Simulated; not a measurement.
## Smallest direct gap on the k points sampled of cubic perovskite CsSnI3 (cubic high-temperature phase) at several levels of theory

No measured value is used here.

```csv
level (code),value (eV)
LDA+SOC,0.08
BLYP,0.49
PBE+SOC,0.05
PBEsol+SOC,0.10
RPBE,0.37
r²SCAN+SOC,0.06
B3LYP (VWN-RPA form),1.22
HSE06+SOC,0.25
PBE0,1.24
r²SCAN0,1.33
Hartree–Fock,4.79
G0W0@PBEsol,0.88
```

Computed values are for a static lattice. Levels without +SOC have no spin–orbit coupling; where heavier elements are present it shifts gaps, mostly down, and can invert bands. The gaps are taken by band count and carry no sign: those of 0.10 eV and below with +SOC may belong to inverted band edges at R, which wasn't tested, so a larger value among them needn't mean a more normal semiconductor. G0W0@PBEsol: filled d or f shells below the valence bands can shift G0W0 gaps through exchange with them, which wasn't tested here. Values are at the measured cell. Cutoffs and k meshes differ between the levels. The program's density-functional and Hartree–Fock values are scalar-relativistic unless marked +SOC, with PAW data made under PBE.

The program is an electronic-structure code.
